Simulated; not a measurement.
The parent structure is TlBr in the CsCl type structure (space group Pm-3m, No. 221; a = 4.0532 Å). Axes: x, y, z lie along the cube axes.

Calculations: unnamed code, PBE, PAW, cutoff 420 eV, spin-orbit coupling left out.

Base values:

* **Valley order**: X along ⟨100⟩ 1.99 eV; R along ⟨111⟩ 2.35 eV
* **Shortest interatomic distance**: 3.510 Å

Modification: tensor shear ε_xy = +1.14 % (engineering shear γ = 0.0228), atoms relaxed at fixed cell.

Estimate the effect on the valley order.

The valley order (the lowest conduction-band minima on the path, energy above the VBM, named in the base's zone) goes from X along ⟨100⟩ 1.99 eV; R along ⟨111⟩ 2.35 eV to X along [100] 1.99 eV; X along [001] 1.99 eV; R along [111] 2.29 eV.

What happens to the shortest interatomic distance?

The shortest interatomic distance shrinks by 0.0266 Å, from 3.510 Å to 3.484 Å.

Estimate the effect on the stress.

The stress (xx, yy, zz, yz, xz, xy; compression positive) comes out as (0.01, 0.01, 0.01, 0.00, 0.00, -0.12) GPa.

Spin-orbit coupling, missing from the scalar runs, can matter with Tl. The levels and masses belong to the bands next to the band gap. The cells carry an imposed strain or load. Whether these cells are dynamically stable was not tested.
